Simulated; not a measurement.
Start from TiO₂ in the rutile structure (space group P4_2/mnm, No. 136).

```
CELL_PARAMETERS angstrom
      4.64344     0.00000     0.00000
      0.00000     4.64344     0.00000
      0.00000     0.00000     2.96380
ATOMIC_POSITIONS crystal
  Ti 0.00000 0.00000 0.00000
  Ti 0.50000 0.50000 0.50000
  O  0.30513 0.30513 0.00000
  O  0.80513 0.19487 0.50000
  O  0.19487 0.80513 0.50000
  O  0.69487 0.69487 0.00000
```

Calculations: PBE (PAW; 420 eV plane waves; no spin-orbit coupling).

One thing is altered: the cell is scaled by 1.0300 in all directions, atoms relaxed at fixed cell.

**Question.** How does this affect the mean gap deformation potential ΔEg/Δln V?

**Answer.** The mean gap deformation potential ΔEg/Δln V is -0.5 eV.

**Question.** How does this affect the largest internal atomic displacement?

**Answer.** The largest internal atomic displacement amounts to 0.030 Å.

Only the scaled cell is strained. Its atoms kept the rutile symmetry (P4_2/mnm) as they relaxed, so a polar distortion, to which expanded rutile TiO₂ is prone in PBE, is not included. Dynamical stability was not tested. The final runs are not spin-polarised.
